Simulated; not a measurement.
**BaTiO3, pressure series**

Base system: BaTiO3 in the cubic perovskite structure (space group Pm-3m, No. 221; a = 3.994 Å).

Cell and atoms are relaxed at each pressure.

The values are results of r2SCAN, no SOC, not measurements.

```
change               density  shortest interatomic distance    band gap
----------------  ----------  -----------------------------  ----------
base              6.08 g/cm³                        1.997 Å     2.17 eV
pressure −2 GPa   6.01 g/cm³                        2.005 Å     2.14 eV
pressure −1 GPa   6.04 g/cm³                        2.001 Å     2.16 eV
pressure 3 GPa    6.18 g/cm³                        1.986 Å     2.21 eV
pressure 7 GPa    6.30 g/cm³                        1.973 Å     2.26 eV
pressure 15 GPa   (withheld)                        1.950 Å     2.35 eV
pressure 30 GPa   6.89 g/cm³                        1.915 Å     2.41 eV
pressure 50 GPa   7.31 g/cm³                        1.878 Å  (withheld)
pressure 75 GPa   7.75 g/cm³                     (withheld)     2.43 eV
pressure 100 GPa  (withheld)                        1.812 Å     2.39 eV
```

Question: What belongs in the blanks?

Answer: 
- pressure 15 GPa, density: 6.52 g/cm³
- pressure 50 GPa, band gap: 2.44 eV
- pressure 75 GPa, shortest interatomic distance: 1.842 Å
- pressure 100 GPa, density: 8.13 g/cm³

Load acts through the strain it causes; cell and atoms are relaxed under it. No phonon test of stability was made. Competing high-pressure phases were not computed. The final runs are not spin-polarised. Many cubic perovskites are stable only at high temperature; tilts and polar distortions were not tested. This is not the structure that BaTiO3 has at room temperature and ambient pressure.
